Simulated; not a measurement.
Band offset of Si/GaP (110) on Si by the potential line-up, from a (110) superlattice of 7 layers of Si and 7 of GaP (both in the zinc blende type), in-plane lattice that of Si strained by +3 %; the cell holds Si14Ga7P7. Offsets are the edge of GaP less that of Si.

Methods: PBE (plane waves to 420 eV, PAW); HSE06 (plane waves to 420 eV, PAW); HSE06 with spin-orbit coupling (plane waves to 420 eV, PAW). Geometries and values that name no level are of the first. Values not marked SOC have no spin–orbit coupling; PBE gaps are too small against experiment. Its k-point mesh 6×4×1, Fermi–Dirac width 0.01 eV. HSE06 ran on meshes of its own (4×3×1, 5×4×5, 4×3×5); its edges and gaps are taken over the mesh and over extra points off it, mostly where PBE has its edges.

```tsv
quantity (eV)	Si	GaP
valence edge over the bulk's mean potential (HSE06)	4.136	2.769
conduction edge over the same (HSE06)	5.102	4.786
```

In the superlattice the mean electrostatic potential energy in GaP lies +0.910 eV against that in Si (PBE).

### Question
Work out the offsets and the type of alignment.

### Answer
Valence: 2.769 − (4.136) + (+0.910) = -0.46 eV. Conduction: 4.786 − (5.102) + (+0.910) = +0.59 eV. The junction is type I (straddling).
